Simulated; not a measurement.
Subject: the energy of one form of Ge over another. The value is E(A) − E(B), in meV per atom.

A: Ge (I4₁/amd), 2 atoms in the cell, strained: lattice held at the given values; this is a structure built by hand that this text hasn't matched to a measured one, k-point mesh 12×12×8 on the run's own vectors.
```
Ge
1.0
    3.86657     0.00000     0.00000
   -2.85060     2.61237     0.00000
   -0.50799    -1.30618     3.60364
Ge
2
Direct
  0.00000   0.00000   0.00000
  0.25000   0.75000   0.50000
```

B: Ge (diamond, Fd-3m), 2 atoms in the cell, strained: lattice held at the given values, k-point mesh 9×9×10 on the run's own vectors.
```xyz
2
Lattice="3.9984 0.0000 0.0000 0.0000 3.9984 0.0000 -1.9992 -1.9992 2.8273" Properties=species:S:1:pos:R:3 pbc="T T T"
Ge     0.0000     0.0000     0.0000
Ge     0.0000     1.9992     1.4136
```

All numbers come from an electronic-structure code, plane waves with PAW, its PAW set soft_1, cutoff 420 eV, 500 eV for r2SCAN. The structures are at rest with PBE, within the held lattices; other levels are single points on them. Neutral cells; Fermi-Dirac smearing of at most 0.05 eV in the solids, energies taken to zero width. The lattices are those relaxed with PBE or held as stated, so at other levels the solids can be strained, which adds to the spread. A dispersion term (D3(BJ), or D4 for r2SCAN) was computed beside these levels and is taken off wherever the name lacks it. Space groups of crystals are read within 0.01 Å. No zero-point or thermal terms. No phonons were computed, so the higher form may be unstable once its symmetry is let go.

### Question
Give the value at the level PBE.

### Answer
227 meV/atom for A less B, so Ge (diamond, Fd-3m) (B) lies lower.

### Question
How does the value move with the functional?

### Answer
```csv
Functional,value (meV/atom),less PBE
r2SCAN,367,140
```

The levels shown span 140 meV/atom, from PBE (227) to r2SCAN (367).
